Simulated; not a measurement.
A 144-atom cell of Si on the C site in 6H silicon carbide, charge 0, off equilibrium (a step of a relaxation). Calculation: PBE, PAW (plane waves to 420 eV). Γ-point k-points, no spin polarisation. The relaxation began from host sites, with small random moves. Other starts of this defect can end lower.

```
144
Lattice="9.285 0.000 0.000 0.000 10.721 0.000 0.000 0.000 15.186" Properties=species:S:1:pos:R:3 pbc="T T T"
Si    -0.007     0.003     7.592
Si    -0.008    -0.016    15.045
Si     0.002     1.905     2.563
Si     0.001     1.787    12.645
Si     0.004     3.579     5.059
Si     0.001     3.580    10.129
Si     1.541     0.873     5.106
Si     1.544     0.898    10.128
Si     1.542     2.688     7.590
Si     1.529     2.717    15.173
Si     1.549     4.473     2.538
Si     1.544     4.466    12.653
Si     0.019    -0.025     1.883
C      0.003     0.015     9.498
C     -0.021     1.794     4.493
C     -0.033     1.827    14.517
C     -0.002     3.573     6.957
C      0.003     3.586    12.021
C      1.553     0.898     6.961
C      1.551     0.902    12.027
C      1.558     2.735     1.896
C      1.549     2.692     9.502
C      1.551     4.466     4.435
C      1.543     4.471    14.551
Si     0.003     5.364     7.588
Si    -0.001     5.354    15.187
Si    -0.023     7.168     2.538
Si     0.000     7.144    12.654
Si    -0.007     8.897     5.049
Si     0.005     8.945    10.124
Si     1.548     6.247     5.061
Si     1.546     6.256    10.129
Si     1.552     8.046     7.596
Si     1.585     8.058    15.187
Si     1.667     9.765     2.609
Si     1.554     9.823    12.646
C      0.001     5.351     1.902
C      0.005     5.371     9.502
C      0.003     7.144     4.429
C     -0.001     7.145    14.556
C      0.001     8.930     6.959
C      0.006     8.935    12.018
C      1.553     6.258     6.958
C      1.546     6.264    12.029
C      1.562     8.026     1.872
C      1.549     8.053     9.492
C      1.570     9.784     4.489
C      1.585     9.799    14.560
Si     3.100     0.002     7.599
Si     3.121     0.029    15.185
Si     3.077     1.798     2.563
Si     3.091     1.783    12.651
Si     3.098     3.570     5.061
Si     3.098     3.577    10.125
Si     4.646     0.894     5.061
Si     4.646     0.898    10.129
Si     4.638     2.682     7.591
Si     4.642     2.676    15.185
Si     4.643     4.470     2.532
Si     4.641     4.467    12.646
C      3.145    -0.028     1.904
C      3.091     0.009     9.503
C      3.095     1.779     4.436
C      3.088     1.782    14.553
C      3.091     3.580     6.958
C      3.094     3.578    12.019
C      4.640     0.893     6.954
C      4.647     0.904    12.022
C      4.645     2.680     1.906
C      4.644     2.692     9.493
C      4.647     4.466     4.429
C      4.637     4.469    14.554
Si     3.097     5.370     7.588
Si     3.099     5.364    15.184
Si     3.096     7.138     2.538
Si     3.094     7.155    12.652
Si     3.100     8.931     5.069
Si     3.092     8.946    10.123
Si     4.646     6.257     5.057
Si     4.641     6.266    10.125
Si     4.644     8.040     7.597
Si     4.644     8.041    15.180
Si     4.637     9.821     2.538
Si     4.649     9.827    12.649
C      3.095     5.356     1.908
C      3.091     5.374     9.500
C      3.096     7.145     4.428
C      3.095     7.150    14.546
C      3.091     8.933     6.962
C      3.101     8.935    12.018
C      4.642     6.256     6.964
C      4.643     6.256    12.020
C      4.640     8.030     1.898
C      4.642     8.053     9.493
C      4.640     9.818     4.433
C      4.646     9.833    14.547
Si     6.191     0.000     7.597
Si     6.183    -0.004    15.220
Si     6.183     1.820     2.524
Si     6.186     1.785    12.654
Si     6.184     3.575     5.058
Si     6.184     3.580    10.124
Si     7.735     0.921     5.091
Si     7.736     0.906    10.122
Si     7.734     2.687     7.589
Si     7.707     2.681    15.203
Si     7.733     4.474     2.533
Si     7.733     4.473    12.653
C      6.161    -0.037     1.879
C      6.187     0.010     9.491
C      6.191     1.783     4.430
C      6.186     1.788    14.562
C      6.185     3.575     6.962
C      6.191     3.584    12.024
C      7.740     0.896     6.959
C      7.737     0.893    12.017
C      7.744     2.687     1.911
C      7.741     2.692     9.494
C      7.740     4.462     4.427
C      7.736     4.466    14.558
Si     6.193     5.368     7.595
Si     6.193     5.358    15.185
Si     6.177     7.136     2.527
Si     6.187     7.147    12.655
Si     6.186     8.936     5.070
Si     6.187     8.937    10.123
Si     7.737     6.256     5.061
Si     7.741     6.264    10.128
Si     7.742     8.046     7.598
Si     7.763     8.052    15.200
Si     7.572     9.766     2.581
Si     7.737     9.831    12.636
C      6.187     5.346     1.897
C      6.188     5.370     9.492
C      6.188     7.138     4.433
C      6.191     7.151    14.550
C      6.192     8.939     6.964
C      6.193     8.939    12.021
C      7.743     6.252     6.958
C      7.741     6.262    12.027
C      7.710     8.037     1.921
C      7.737     8.054     9.494
C      7.711     9.850     4.473
C      7.742     9.812    14.498
```

### Question
Which atoms (counted from 1) feel the largest forces, and how much energy is released by the end of this relaxation?

### Answer

| atom | Fx | Fy | Fz | size (eV/Å) |
|---|---|---|---|---|
| Si2 | 0.42 | 0.45 | -4.25 | 4.30 |
| Si35 | 3.27 | -1.92 | 0.98 | 3.91 |
| Si3 | 0.23 | 3.05 | 1.80 | 3.55 |
| Si131 | -1.10 | -0.97 | 1.42 | 2.04 |
| Si13 | -1.13 | -0.14 | 1.14 | 1.61 |
| C109 | -0.72 | 1.03 | 0.74 | 1.46 |
Relaxation lowers the energy by 1.36 eV.
